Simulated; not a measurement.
Base system: Mo in the bcc (W type) structure (space group Im-3m, No. 229; a = 3.1611 Å; relaxed with 0.1 eV smearing). Axes: x, y, z lie along the cube axes.

Calculations: PBE (PAW, no SOC).

Modification: the cell is compressed by 3.00 % along z with no lateral relaxation; the atoms relax in the strained cell.

Question: Predict the stress tensor and what it implies for the stiffness.

Answer: Stress of the strained cell less that of the base (GPa, compression positive):
```
    5.3     0.0     0.0
    0.0     5.3     0.0
    0.0     0.0    15.1
```

Then −Δσ_ii/ε with ε = -0.0300 gives secant stiffness values (nonlinear terms included at this strain): C33 ≈ 504 GPa, C13 ≈ 175 GPa and C23 ≈ 175 GPa.

As a check, the harmonic strain energy −½ V₀ Δσ:ε is 22 meV/atom; the computed energy rise is 22 meV/atom.

Stability against distortions was not tested. All final runs are without spin polarisation.
